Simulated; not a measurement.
# Sr: response to strain

Base system: Sr in the fcc (Cu type) structure (space group Fm-3m, No. 225).

```
CELL_PARAMETERS angstrom
      0.00000     3.01446     3.01446
      3.01446     0.00000     3.01446
      3.01446     3.01446     0.00000
ATOMIC_POSITIONS crystal
  Sr 0.00000 0.00000 0.00000
```

Cartesian axes are those of the cell as printed.

Strains are applied to the cell and any free atomic positions relax; under biaxial strain the out-of-plane vector relaxes too.

All numbers come from PBE, PAW, 420 eV (no spin-orbit coupling).

Candidates:
(a) biaxial strain −1.50 %, plane normal [001], relaxed out of plane
(b) biaxial strain −3.00 %, plane normal [001], relaxed out of plane
(c) biaxial strain −2.50 %, plane normal [001], relaxed out of plane
(d) biaxial strain −0.50 %, plane normal [001], relaxed out of plane

Notes on the quantities. energy relative to the base: free energy F.

Order them by energy relative to the base, lowest first.

(d) biaxial strain −0.50 %, plane normal [001], relaxed out of plane (+0.1 meV/atom), (a) biaxial strain −1.50 %, plane normal [001], relaxed out of plane (+1.0 meV/atom), (c) biaxial strain −2.50 %, plane normal [001], relaxed out of plane (+2.8 meV/atom), (b) biaxial strain −3.00 %, plane normal [001], relaxed out of plane (+4.2 meV/atom)

Stability against distortions was not tested.
